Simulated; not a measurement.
RuTe₂ (Pnnm, No. 58, 6 atoms in the cell; start mp-267; a measured phase of this formula has another space group) was calculated with PBEsol (PAW).

Settings: plane-wave cutoff 500 eV, 8×6×10 k mesh (along the axes of the cell as run), Fermi–Dirac smearing 0.05 eV, no spin polarisation, scalar-relativistic PAW data made under PBE.

Cell (relaxed at this level):

Space group Pnnm (No. 58); a = 5.266 Å, b = 6.384 Å, c = 4.017 Å, α = β = γ = 90.00°

```json
[
 {"atom": "Te", "site": "4g", "symmetry": "..m", "x": "0.2219", "y": "0.3659", "z": "0.0000"},
 {"atom": "Ru", "site": "2a", "symmetry": "..2/m", "x": "0.0000", "y": "0.0000", "z": "0.0000"}
]
```

What does this level give for the band gap?


band gap: 0.32 eV (on the SCF k mesh)

Note: the relaxation could not lower the start's symmetry, so the cell can be a saddle point above a distorted one.

Spin–orbit coupling is not included; with these elements it can move the gap by several tenths of an eV or more.

A start named mp-… is a Materials Project structure, which need not be a measured phase.
